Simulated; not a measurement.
HgSe: pressure series

Base system: HgSe in the zinc blende structure (space group F-43m, No. 216).

```xyz
2
Lattice="0.0000 3.0917 3.0917 3.0917 0.0000 3.0917 3.0917 3.0917 0.0000" Properties=species:S:1:pos:R:3 pbc="T T T"
Se     1.5459     1.5459     1.5459
Hg     0.0000     0.0000     0.0000
```

Cell and atoms are relaxed at each pressure.

The values are results of r2SCAN (PAW, spin-orbit coupling left out), not measurements.

Notes on the quantities. enthalpy: H = E + PV relative to the base's energy.

```tsv
change	enthalpy	density
base	–	7.85 g/cm³
pressure −2 GPa	-0.38 eV/atom	7.51 g/cm³
pressure −1 GPa	-0.19 eV/atom	7.69 g/cm³
pressure 0.9 GPa	+0.16 eV/atom	7.99 g/cm³
pressure 2.1 GPa	+0.38 eV/atom	8.16 g/cm³
pressure 4.5 GPa	+0.80 eV/atom	(withheld)
pressure 9 GPa	+1.55 eV/atom	8.95 g/cm³
pressure 15 GPa	+2.49 eV/atom	9.48 g/cm³
pressure 22.5 GPa	+3.60 eV/atom	10.04 g/cm³
pressure 30 GPa	+4.66 eV/atom	10.52 g/cm³
```

Complete the table.


- pressure 4.5 GPa, density: 8.46 g/cm³

A case with no gap was solved on a k-mesh chosen for an insulator, which is coarse for it. Load acts through the strain it causes; cell and atoms are relaxed under it. Whether these cells are dynamically stable was not tested. Tetrahedral semiconductors of this kind turn to denser phases somewhere between about 1 and 50 GPa; those were not computed, so compressed cells here can lie past the real transition. The final runs are not spin-polarised.
